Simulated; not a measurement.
**A computed series for Pb: response to strain**

Consider Pb in the fcc (Cu type) structure (space group Fm-3m, No. 225; a = 5.040 Å; relaxed with 0.1 eV smearing). Axes: x, y, z lie along the cube axes.

Strains are applied to the cell and any free atomic positions relax; under biaxial strain the out-of-plane vector relaxes too.

The values are results of PBE, PAW, 420 eV (no spin-orbit coupling), not measurements.

Candidates:
(a) biaxial strain −0.50 %, plane normal [001], relaxed out of plane
(b) biaxial strain −1.50 %, plane normal [001], relaxed out of plane
(c) biaxial strain +0.50 %, plane normal [001], relaxed out of plane

Order them by out-of-plane strain, highest first.

(b) biaxial strain −1.50 %, plane normal [001], relaxed out of plane (+2.31 %), (a) biaxial strain −0.50 %, plane normal [001], relaxed out of plane (+0.75 %), (c) biaxial strain +0.50 %, plane normal [001], relaxed out of plane (-0.75 %)

No phonon test of stability was made.
